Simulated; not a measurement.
**Response to strain in TiAl**

The reference is TiAl (space group P4/mmm, No. 123; a = 2.824 Å, c = 4.075 Å; relaxed with 0.1 eV smearing). Axes: x, y, z lie along a, b, c of the conventional cell.

Strains are applied to the cell and any free atomic positions relax; under biaxial strain the out-of-plane vector relaxes too; under stress the whole cell relaxes.

Computed with an electronic-structure code, PBE, PAW, cutoff 420 eV, no spin-orbit coupling, earlier PAW set.

Notes on the quantities. pressure: mean of the normal stresses, compression positive.

| variant | space group | shortest interatomic distance | pressure |
|---|---|---|---|
| base | P4/mmm (No. 123) | 5.336 bohr | 0.0 GPa |
| biaxial strain −4.26 %, plane normal [001], relaxed out of plane | P4/mmm (No. 123) | 5.109 bohr | 5.7 GPa |
| biaxial strain −3.08 %, plane normal [001], relaxed out of plane | P4/mmm (No. 123) | 5.172 bohr | [?] |
| biaxial strain −1.83 %, plane normal [001], relaxed out of plane | P4/mmm (No. 123) | 5.239 bohr | 2.2 GPa |
| biaxial strain −0.52 %, plane normal [001], relaxed out of plane | P4/mmm (No. 123) | 5.309 bohr | 0.6 GPa |
| biaxial strain +1.05 %, plane normal [001], relaxed out of plane | P4/mmm (No. 123) | [?] | -1.1 GPa |
| isotropic strain +5.20 % | P4/mmm (No. 123) | 5.614 bohr | [?] |
| uniaxial strain ε_yy = +3.58 % | Pmmm (No. 47) | 5.336 bohr | -3.6 GPa |
| uniaxial strain ε_zz = −0.54 % | P4/mmm (No. 123) | 5.336 bohr | 0.6 GPa |
| uniaxial stress, 8 GPa tension along z | P4/mmm (No. 123) | 5.227 bohr | – |

**Question.** What belongs in the blanks?

**Answer.** 
- biaxial strain −3.08 %, plane normal [001], relaxed out of plane, pressure: 4.0 GPa
- biaxial strain +1.05 %, plane normal [001], relaxed out of plane, shortest interatomic distance: 5.389 bohr
- isotropic strain +5.20 %, pressure: -12.7 GPa

Stability under load was not tested beyond the relaxation. All final runs are without spin polarisation.
